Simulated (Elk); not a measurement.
# Short convergence ladders for TiC (I4mm, 2 atoms in the cell)

```
TiC
1.0
    0.00000     2.15850     2.15850
    2.15850     0.00000     2.15850
    2.15850     2.15850     0.00000
Ti C
1 1
Cartesian
  0.00000   0.00000   0.05000
  2.15850   2.15850   2.15850
```

Base method: Elk with PBE, all-electron FP-LAPW, Elk's shipped species files, default APW+lo basis.

Base settings: xctype = 20; swidth = 0.00367493 Ha; ngridk = 5 5 5; rmtscf = 0.89; maxscl = 100.

**The density cutoff**

The second cell is the first with its lattice scaled by 0.98.

The mesh stays at the base's, so the ladder's end is converged at best in this setting alone.

Only quantities that move along the ladder and can be compared are tabulated.

| gmaxvr | free energy less the last step's (meV/atom) | energy of the compressed cell less the first (meV/atom) |
|---|---|---|
| 7.5 1/bohr | 1.77 | 44.82 |
| 8.4 1/bohr | -7.41 | 50.69 |
| 9.2 1/bohr | -2.68 | 50.36 |
| 10.6 1/bohr | -0.03 | 50.52 |
| 11.8 1/bohr | -0.22 | 50.59 |
| 13 1/bohr | -0.11 | 50.66 |
| 15 1/bohr | 0.00 | 50.73 |

Coarsest gmaxvr that holds the free energy within 2 meV/atom of the last step, with all finer ones: 10.6 1/bohr; the step before is off by 2.7 meV/atom.

Coarsest gmaxvr that holds the energy of the compressed cell less the first within 2 meV/atom of the last step, with all finer ones: 8.4 1/bohr; the step before is off by 5.9 meV/atom.

**The setting lmaxapw**

The mesh stays at the base's, so the ladder's end is converged at best in this setting alone.

Only quantities that move along the ladder and can be compared are tabulated.

```csv
lmaxapw,free energy less the last step's (meV/atom)
6,-12.69
7,-4.65
9,-0.34
10,-0.05
12,0.00
14,0.00
```

Coarsest lmaxapw that holds the free energy within 0.5 meV/atom of the last step, with all finer ones: 9; the step before is off by 4.7 meV/atom.

On the base run: the starting cell has typed, rounded lattice constants, without a prior relaxation at this level. Its lattice was rescaled by up to half a per cent. One atom was moved a little off its site on purpose. Spin polarisation is off. Values depend on the basis (sphere radii, cutoffs, local orbitals), which need not be converged. Without a gap this mesh is coarse (it stands for a supercell whose shortest vector is 15 Å).

Left out of this page: 2 runs of the series outside the window shown, repeating another row's setting, or not comparable.
